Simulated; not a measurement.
## Effect of Si → B on SiS2

The parent structure is SiS$_{2}$ (space group Ibam, No. 72; a = 6.387 Å, b = 11.126 Å, c = 5.592 Å; made of chains).

Perturbation: B takes the place of Si on all its sites, then cell and atoms are relaxed.

All numbers come from PBE, without spin-orbit coupling, earlier PAW set. k-mesh 14×14×14 (Γ-centred); smearing 0.05 eV (Fermi–Dirac), for the changed cell.

```json
{
  "volume_per_atom": "18.34 Å³ (base 33.12 Å³)",
  "density": "2.26 g/cm³ (base 1.54 g/cm³)",
  "shortest_interatomic_distance": "3.625 bohr (base 4.061 bohr)",
  "band_gap": "zero (base 3.10 eV)"
}
```

Stability against distortions was not tested. As relaxed here, BS2 is a hypothetical phase, not in the database extracts checked. The final runs are not spin-polarised. No dispersion term is included, though the crystal is made of layers, chains or molecules, so its spacings can come out too wide.
